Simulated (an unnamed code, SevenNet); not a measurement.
Enthalpy of formation of fluorite PtAl2 at several levels of theory

No measured value is used here.

```tsv
level (code)	value (eV/atom)
SevenNet-0 (SevenNet)	-0.950
LDA (unnamed code)	…
PBE (unnamed code)	…
PBE-D3(BJ) (unnamed code)	-0.826
r²SCAN (unnamed code)	-0.965
HSE06 (unnamed code)	-1.001
```

Question: Some entries are withheld; supply them.

Answer: 
- LDA (unnamed code), value (eV/atom): -0.908
- PBE (unnamed code), value (eV/atom): -0.883

Density-functional levels without +SOC have no spin–orbit coupling, which shifts binding energies of heavy elements. HSE06: hybrids on metals are sensitive to the k mesh and can open a false gap. Each level is taken at its own relaxed cell, except HSE06, for which PtAl2 has the r²SCAN cell. The unnamed code's density-functional and Hartree–Fock values are scalar-relativistic unless marked +SOC, with PAW data made under PBE.

Machine-learned potentials (SevenNet-0) are trained on DFT data, which may include these solids.
